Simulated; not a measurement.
Start of a relaxation of an armchair WSe2 nanoribbon, N = 9, bare edges:

```xyz
27
Lattice="24.5000 0.0000 0.0000 0.0000 14.5000 0.0000 0.0000 0.0000 5.7504" Properties=species:S:1:pos:R:3 pbc="T T T"
Se     5.6100     5.6101     3.8336
W      5.6100     7.2500     1.9168
Se     5.6100     8.8899     3.8336
Se     7.2700     5.6101     0.9584
W      7.2700     7.2500     4.7920
Se     7.2700     8.8899     0.9584
Se     8.9300     5.6101     3.8336
W      8.9300     7.2500     1.9168
Se     8.9300     8.8899     3.8336
Se    10.5900     5.6101     0.9584
W     10.5900     7.2500     4.7920
Se    10.5900     8.8899     0.9584
Se    12.2500     5.6101     3.8336
W     12.2500     7.2500     1.9168
Se    12.2500     8.8899     3.8336
Se    13.9100     5.6101     0.9584
W     13.9100     7.2500     4.7920
Se    13.9100     8.8899     0.9584
Se    15.5700     5.6101     3.8336
W     15.5700     7.2500     1.9168
Se    15.5700     8.8899     3.8336
Se    17.2300     5.6101     0.9584
W     17.2300     7.2500     4.7920
Se    17.2300     8.8899     0.9584
Se    18.8900     5.6101     3.8336
W     18.8900     7.2500     1.9168
Se    18.8900     8.8899     3.8336
```

Method: PBE (plane waves to 420 eV, PAW). Mesh 1×1×6. No spin polarisation, so a magnetic state wasn't tested. Isolated but for its images some 11 Å away. A hypothetical model, cut from the flat sheet. Values not marked SOC lack spin–orbit coupling. Fermi–Dirac width 0.02 eV. Atoms and the period are free.

Question: What does it relax into, and how much energy is released?

Answer: The free energy falls by 1.800 eV a period.

```xyz
27
Lattice="24.5000 0.0000 0.0000 0.0000 14.5000 0.0000 0.0000 0.0000 5.7183" Properties=species:S:1:pos:R:3 pbc="T T T"
Se     5.5118     5.5847     3.7740
W      6.1118     7.2500     2.0795
Se     5.5118     8.9153     3.7740
Se     7.2770     5.3939     0.8691
W      7.1537     7.2500     4.8944
Se     7.2770     9.1061     0.8691
Se     8.8858     5.6459     3.8118
W      8.8879     7.2500     1.8232
Se     8.8858     8.8541     3.8118
Se    10.5915     5.5583     0.9570
W     10.6163     7.2500     4.7831
Se    10.5915     8.9417     0.9570
Se    12.2500     5.5576     3.8109
W     12.2500     7.2500     1.9075
Se    12.2500     8.9424     3.8109
Se    13.9085     5.5583     0.9570
W     13.8837     7.2500     4.7831
Se    13.9085     8.9417     0.9570
Se    15.6142     5.6459     3.8118
W     15.6121     7.2500     1.8232
Se    15.6142     8.8541     3.8118
Se    17.2230     5.3939     0.8691
W     17.3463     7.2500     4.8944
Se    17.2230     9.1061     0.8691
Se    18.9882     5.5847     3.7740
W     18.3882     7.2500     2.0795
Se    18.9882     8.9153     3.7740
```
